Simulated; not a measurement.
Take Ta in the bcc (W type) structure (space group Im-3m, No. 229; a = 3.320 Å; relaxed with 0.1 eV smearing) as the base. Axes: x, y, z lie along the cube axes.

Level of theory: PBE, PAW, 420 eV (no spin-orbit coupling).

Base values:

- Pressure = 0.0 GPa

Now apply this change: tensile biaxial strain of 3.00 % in the plane normal to [001], as in epitaxy on a mismatched substrate; the out-of-plane cell vector and the atoms relax.

### Question
How does this affect the pressure, ratio −ε⊥/ε∥ and energy relative to the base?

### Answer
The pressure (mean of the normal stresses, compression positive) goes from zero to -3.7 GPa; the ratio −ε⊥/ε∥ is 1.22; the energy increases by 21 meV/atom.

No phonon test of stability was made. The final runs are not spin-polarised.
